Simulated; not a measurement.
```xyz
10
Lattice="0.0000 4.5637 4.5637 4.5637 0.0000 4.5637 4.5637 4.5637 0.0000" Properties=species:S:1:pos:R:3 pbc="T T T"
Cs     2.2819     2.2819     2.2819
Cs     6.8456     6.8456     6.8456
Na     4.5637     4.5637     4.5637
Bi     0.0000     0.0000     0.0000
F      4.5637     4.5637     2.2586
F      4.5637     4.5637     6.8688
F      2.2586     4.5637     4.5637
F      6.8688     4.5637     4.5637
F      4.5637     2.2586     4.5637
F      4.5637     6.8688     4.5637
```

No spin polarisation.

Computed with Kohn–Sham DFT with the PBEsol functional, run with PAW and 420 eV plane waves, scalar-relativistic without spin-orbit coupling. k-mesh 6×6×6 (Γ-centred); smearing 0.05 eV (Fermi–Dirac).

Task: Predict the smallest direct gap, band gap and gap character.

Result: The smallest direct gap is 5.17 eV and the band gap is 4.96 eV. The gap character is indirect, W → Γ–X (20 % along).

Spin-orbit coupling, missing from the scalar runs, can matter with Bi. Load acts through the strain it causes; cell and atoms are relaxed under it. No phonon test of stability was made. The cell was made from Cs2NaBiF6 (space group Fm-3m, No. 225) by this change: pressure 0.3 GPa.
